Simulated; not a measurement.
What pressure 10 GPa does to ferromagnetic P6/mmm CsCr3Sb5

Take CsCr₃Sb₅ (space group P6/mmm, No. 191; a = 5.419 Å, c = 9.277 Å; a known kagome metal, run here in ferromagnetic order) as the base.

Perturbation: a hydrostatic pressure of 10 GPa.

Computed with PBEsol (PAW; 420 eV plane waves; without spin-orbit coupling). Γ-centred 10×10×5 mesh, Fermi–Dirac width 0.05 eV.

| quantity | base | changed | shift |
|---|---|---|---|
| volume per atom | 26.21 Å³ | 21.09 Å³ | -5.12 Å³ |
| density | 6.32 g/cm³ | 7.85 g/cm³ | +1.53 g/cm³ |
| c/a ratio | 1.712 | 1.481 | -0.231 |
| shortest interatomic distance | 266.5 pm | 261.1 pm | -5.4 pm |
| enthalpy H = E + PV relative to the base's energy | – | +1.43 eV/atom | – |
| band gap | zero | zero | – |
| magnetic state | ferromagnetic | ferromagnetic | – |
| largest site moment | 1.46 μB | 1.31 μB | -0.15 μB |

Cost of the whole job for the changed cell (relaxation, final SCF and bands): very roughly 10 core-minutes.

The magnetic state is the one reached from the starting moments; the real material's order can differ, and small cells can't hold many antiferromagnetic ones. Load acts through the strain it causes; cell and atoms are relaxed under it. No phonon test of stability was made. No other phases were tried under pressure.
